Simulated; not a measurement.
A self-consistent single point of a (101) slab of CuI (cut from a parent of space group no. 216; 16 atoms in the cell) with the unnamed code.

Method of the run: PBE, PAW files (plane waves; the unnamed code).

```yaml
crystal:
  lattice:
    - [6.11050, 0.00000, 0.00000]
    - [0.00000, 8.64155, 0.00000]
    - [0.00000, 0.00000, 22.41700]
  atoms:
    - { symbol: Cu, position: [0.00000, 0.62500, 0.45229] }
    - { symbol: Cu, position: [0.50000, 0.37500, 0.35687] }
    - { symbol: Cu, position: [0.00000, 0.12500, 0.45229] }
    - { symbol: Cu, position: [0.50000, 0.87500, 0.35687] }
    - { symbol: Cu, position: [0.00000, 0.12500, 0.64313] }
    - { symbol: Cu, position: [0.50000, 0.87500, 0.54771] }
    - { symbol: Cu, position: [0.00000, 0.62500, 0.64313] }
    - { symbol: Cu, position: [0.50000, 0.37500, 0.54771] }
    - { symbol: I, position: [0.25000, 0.37500, 0.45229] }
    - { symbol: I, position: [0.75000, 0.12500, 0.35687] }
    - { symbol: I, position: [0.25000, 0.87500, 0.45229] }
    - { symbol: I, position: [0.75000, 0.62500, 0.35687] }
    - { symbol: I, position: [0.25000, 0.87500, 0.64313] }
    - { symbol: I, position: [0.75000, 0.62500, 0.54771] }
    - { symbol: I, position: [0.25000, 0.37500, 0.64313] }
    - { symbol: I, position: [0.75000, 0.12500, 0.54771] }
```

Reference input (self-consistent single point, DFT, PBEsol, plane waves, PAW files made with PBE): basis.ecutwfc = 420 eV; kpoints.mp_grid.grid = 3 3 1; hamiltonian.xc = pbesol; hamiltonian.pseudopotentials = {kind: paw} (the program's default PAW files); scf.occupations.method = methfessel_paxton; scf.occupations.width = 0.05 eV. This run's input differs from it in these lines:

Unnamed-code input:
```diff
@@ -28,3 +28,3 @@
 hamiltonian:
-  xc: pbesol
+  xc: pbe
   pseudopotentials:
```

Output (repeated stretches shortened):

```
SCF iter   1: F=—  HF=-113107.622561 eV  |F-HF|=—  |Δ(HF+E_count)|=         —  Δρ=3.45e-2  dr2=1.04e1  ethr=3.10e-3  ⟨swp⟩=8.5  Hψ=3092  notcnv=0  defer=29
all-band conjugate gradients solve this SCF's bands
preconditioner: auto → Resta (q_TF=auto, 2.156 Å⁻¹)
SCF iter   2: F=—  HF=-113107.589784 eV  |F-HF|=—  |Δ(HF+E_count)|=   3.28e-2  S|Δr|=    0.00e0  Δρ=2.78e-2  dr2=4.84e0  ethr=3.10e-3  ⟨swp⟩=3.0  Hψ=1367  notcnv=0  defer=100
   [... lines left out ...]
SCF iter  10: F=—  HF=-113105.890960 eV  |F-HF|=—  |Δ(HF+E_count)|=   1.95e-4  S|Δr|=    0.00e0  Δρ=1.16e-5  dr2=1.14e-6  ethr=2.38e-8  ⟨swp⟩=2.0  Hψ=848  notcnv=0  defer=100
SCF iter  11: F=—  HF=-113105.890960 eV  |F-HF|=—  |Δ(HF+E_count)|=   5.93e-8  S|Δr|=    0.00e0  Δρ=2.77e-6  dr2=5.80e-8  ethr=3.47e-11  ⟨swp⟩=20.8  Hψ=5085  notcnv=0
SCF iter  12: F=-113105.890960 eV  HF=-113105.890960 eV  |F-HF|=1.16e-8  |Δ(HF+E_count)|=   3.02e-8  S|Δr|=    0.00e0  Δρ=1.09e-6  dr2=1.32e-8  ethr=2.02e-11  ⟨swp⟩=7.0  Hψ=2414  notcnv=0
SCF 1 converged in 12 iterations: F = -113105.890960 eV  dr2 = 1.32e-8
Stability not checked (fill_not_monotonic)
Free energy (F): -113105.890960 eV
Internal energy: -113105.890960 eV  (E = F + TS)
E sigma→0 (E₀):  -113105.890960 eV
Fermi energy:    0.735467 eV
--- Forces (eV/Å), atoms counted from 1 ---
  atom   1  Cu     0.01084972    -0.00000000    -0.03148805
  atom   2  Cu     0.61714688     0.00000000     0.67753880
  atom   3  Cu     0.01084972    -0.00000000    -0.03148805
  atom   4  Cu     0.61714688     0.00000000     0.67753880
  atom   5  Cu     0.61714688    -0.00000000    -0.67753880
   [... lines left out ...]
  atom  16  I     -0.18594110     0.00000000     0.31397097
--- Stress (GPa, compression-positive) ---
       -0.520641      -0.000000       0.000000
       -0.000000      -0.624807      -0.000000
        0.000000      -0.000000      -0.267451
  P = ⅓ Tr σ = -0.4710 GPa (-4.710 kbar)
  The stress holds the Pulay correction. Without it, at fixed plane waves, as pw.x and ABINIT print it: P = -0.4955 GPa
```

The run converged in 12 iterations. Against the reference run the largest force goes from 1.136 to 0.916 eV/Å and the gap on the mesh goes from 1.058 to 1.097 eV.

The starting cell has typed, rounded lattice constants, without a prior relaxation at this level. The slab is cut from that crystal, and its faces are unrelaxed. Its lattice was rescaled in the plane by a random factor within 2.5 % of one. Spin-orbit coupling is off. Spin polarisation is off, though cut faces can carry moments; a gap of a slab can lie between surface states.

Cost on one core of a shared machine: roughly 2 min.
